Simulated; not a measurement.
Take In2HgTe4 (space group I-4, No. 82; a = 6.2314 Å, c = 12.4046 Å) as the base. Axes: x, y, z lie along a, b, c of the conventional cell.

Computed with DFT with PBEsol, PAW potentials and a 420 eV plane-wave cutoff, spin-orbit coupling left out.

Perturbation: tensor shear ε_xz = +1.60 % (engineering shear γ = 0.0320), atoms relaxed at fixed cell.

Predict the stress tensor and what it implies for the stiffness.

Stress of the strained cell less that of the base (GPa, compression positive):
```
   0.05    0.00   -0.64
   0.00   -0.01    0.00
  -0.64    0.00    0.04
```

Then −Δσ/γ with γ = 2ε = 0.0320 gives secant stiffness values (nonlinear terms included at this strain): C55 ≈ 20 GPa.

No phonon test of stability was made.
